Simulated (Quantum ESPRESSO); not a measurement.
Quantum ESPRESSO is run on a (001) slab of Li (cut from a parent of space group no. 229; 4 atoms in the cell), and the run fails. The aim is a self-consistent single point with DFT, PBE, plane waves, PseudoDojo standard norm-conserving (PBE) pseudopotentials.

Input:

```fortran
&CONTROL
    calculation = 'scf'
    prefix = 'li'
    outdir = './work'
    pseudo_dir = './'
    tprnfor = .true.
    tefield = .true.
    dipfield = .true.
/
&SYSTEM
    ibrav = 0
    nat = 4
    ntyp = 1
    ecutwfc = 75
    occupations = 'smearing'
    smearing = 'fermi-dirac'
    edir = 3
    emaxpos = 0.971
    eopreg = 0.05
    eamp = 0.0
/
&ELECTRONS
    conv_thr = 1e-8
    mixing_beta = 0.3
/
ATOMIC_SPECIES
Li     6.9400  Li.upf
CELL_PARAMETERS {angstrom}
   3.43931000     0.00000000     0.00000000
   0.00000000     3.43931000     0.00000000
   0.00000000     0.00000000    21.15900000
ATOMIC_POSITIONS {angstrom}
Li   -0.01180371    0.01230585    9.69518075
Li    1.72670215    1.73159972    8.01629874
Li   -0.00556136   -0.03536986   13.16800742
Li    1.72996949    1.73077773   11.43851308
K_POINTS {automatic}
10 10 1  0 0 0
```

Log, with long lists cut:

```
     Presently no symmetry can be used with electric field

 %%%%%%%%%%%%%%%%%%%%%%%%%%%%%%%%%%%%%%%%%%%%%%%%%%%%%%%%%%%%%%%%%%%%%%%%%%%%%%
     Error in routine  set_occupations (1):
      smearing requires a value for gaussian broadening (degauss)
 %%%%%%%%%%%%%%%%%%%%%%%%%%%%%%%%%%%%%%%%%%%%%%%%%%%%%%%%%%%%%%%%%%%%%%%%%%%%%%

     stopping ...
```

Question: From the messages shown, name the fault and mend the input.

Answer: The fault is smearing without a width. A smearing function needs a non-zero width. To fix it, give the width. The program stopped before any SCF iteration.

An input that runs soundly differs in these lines (not the only fix; some lines may just follow from the change or write a value another way):
```diff
+    degauss = 0.0073499
```

With that input, the run converged in 11 iterations: free energy E − TS -783.4890 eV; Fermi level (on the code's own zero) -1.66 eV; largest force (vector length) 0.140 eV/Å (DFT, PBE, plane waves, PseudoDojo standard norm-conserving (PBE) pseudopotentials).

On the sound input: the starting cell comes from a database of computed structures (which also holds hypothetical and non-ambient phases and stackings), without a prior relaxation at this level. The slab is cut from that crystal, and its faces are unrelaxed. Its atoms were displaced at random.
